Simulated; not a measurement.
Base system: TlBr in the CsCl type structure (space group Pm-3m, No. 221).

```
CELL_PARAMETERS angstrom
      4.05322     0.00000     0.00000
      0.00000     4.05322     0.00000
      0.00000     0.00000     4.05322
ATOMIC_POSITIONS crystal
  Tl 0.00000 0.00000 0.00000
  Br 0.50000 0.50000 0.50000
```

Cartesian axes are those of the cell as printed.

Level of theory: PBE (PAW, no spin-orbit coupling).

One thing is altered: the cell is stretched by 1.50 % along z with no lateral relaxation, atoms relaxed at fixed cell.

### Question
Predict the stress tensor and what it implies for the stiffness.

### Answer
Stress of the strained cell less that of the base (GPa, compression positive):
```
  -0.16    0.00    0.00
   0.00   -0.16    0.00
   0.00    0.00   -0.52
```

Then −Δσ_ii/ε with ε = 0.0150 gives secant stiffness values (nonlinear terms included at this strain): C33 ≈ 35 GPa.

Whether these cells are dynamically stable was not tested.
